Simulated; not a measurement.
KTaO3 under load (space group R-3m), PBEsol with spin-orbit coupling, rigid bands. Condition of this run: uniaxial stress along [111] of -2 GPa (compression positive) (the target of the relaxation). Band gap 1.98 eV, N_c = 1.21e19 cm⁻³ and N_v = 3.84e20 cm⁻³ at 300 K, conductivity masses of 0.471 mₑ (electrons) and 2.06 mₑ (holes). Take k_BT = 0.02585 eV.

Problem. A film of it is 8 nm thick. Estimate the confinement energies in an infinite well.

Solution. ħ²π²/(2m t²) = 0.376 eV·nm²/(m/mₑ × t²) gives 12.5 meV for electrons and 2.85 meV for holes, so the gap would widen by the sum of the two. Finite barriers and nonparabolic bands lower this, and with several valleys or bands the heaviest mass along the normal sets the lowest level, not this average.

Problem. Find the intrinsic carrier density and the intrinsic Fermi level.

Solution. n_i = √(N_c N_v) exp(−E_g/2k_BT) = 6.82e19 × exp(−1.98/(2 × 0.02585)) = 1.6e3 cm⁻³. The level lies (k_BT/2) ln(N_v/N_c) = 45 meV from mid-gap (positive towards the conduction band). Each 0.1 eV added to the gap lowers n_i by a factor of 6.9.

Problem. What thermal injection velocity √(2k_BT/πm) limits a ballistic channel?

Solution. 7.84e6 cm/s for electrons and 3.75e6 cm/s for holes, a ratio of √(m_h/m_e) = 2.09, for dilute carriers.

Rigid bands with the computed gap, which PBEsol typically underestimates, so the true intrinsic density should be far lower; masses take one relaxation time for all states.
